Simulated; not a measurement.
Bare Ta wire along [111], 19 atoms a period

These are PBE (plane waves to 420 eV, PAW) values and carry that method's errors. Mesh 1×1×22. No spin polarisation, so a magnetic state wasn't tested. Periodic along z alone, with about 11 Å of vacuum beside it. An idealised model, cut from the bulk lattice. Symmetry and one short period hold its shape; lower forms weren't sought. Values not marked SOC lack spin–orbit coupling. Buckling under compression is shut out by symmetry and the short period.

```
Property                                                        Value
-----------------------------------------------  --------------------
period along the axis (19 atoms)                              2.796 Å
largest distance between nuclei across the axis               10.48 Å
energy over the bulk Ta                                 +920 meV/atom
PBE gap                                          none (under 0.01 eV)
work function (PBE)                                           4.15 eV
axial stiffness dF/dε                                          231 nN
```

```
CELL_PARAMETERS angstrom
     22.00000     0.00000     0.00000
      0.00000    20.50000     0.00000
      0.00000     0.00000     2.79583
ATOMIC_POSITIONS crystal
  Ta 0.26179 0.50000 0.68014
  Ta 0.31717 0.38672 0.99999
  Ta 0.31717 0.61328 0.99999
  Ta 0.38089 0.27861 0.31984
  Ta 0.37809 0.50000 0.33386
  Ta 0.38089 0.72139 0.31984
  Ta 0.43904 0.38670 0.66613
  Ta 0.43904 0.61330 0.66613
  Ta 0.50000 0.27344 0.00000
  Ta 0.50000 0.50000 0.00000
  Ta 0.50000 0.72656 0.00000
  Ta 0.56096 0.38670 0.33387
  Ta 0.56096 0.61330 0.33387
  Ta 0.61911 0.27861 0.68016
  Ta 0.62191 0.50000 0.66614
  Ta 0.61911 0.72139 0.68016
  Ta 0.68283 0.38672 0.00001
  Ta 0.68283 0.61328 0.00001
  Ta 0.73821 0.50000 0.31986
```
